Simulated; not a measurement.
**BaTiO3, response to strain**

Consider BaTiO$_{3}$ in the cubic perovskite structure (space group Pm-3m, No. 221; a = 3.935 Å).

Strains are applied to the cell and any free atomic positions relax.

Calculations: LDA, PAW, 420 eV (without spin-orbit coupling).

Candidates:
(a) isotropic strain −2.40 %
(b) isotropic strain −3.00 %
(c) isotropic strain −0.60 %
(d) isotropic strain −1.20 %

Notes on the quantities. energy relative to the base: free energy F.

Task: Order them by energy relative to the base, lowest first.

Result: (c) isotropic strain −0.60 % (+2.5 meV/atom), (d) isotropic strain −1.20 % (+10 meV/atom), (a) isotropic strain −2.40 % (+42 meV/atom), (b) isotropic strain −3.00 % (+67 meV/atom)

Whether these cells are dynamically stable was not tested. The final runs are not spin-polarised. Many cubic perovskites are stable only at high temperature; tilts and polar distortions were not tested. This is not the structure that BaTiO3 has at room temperature and ambient pressure.
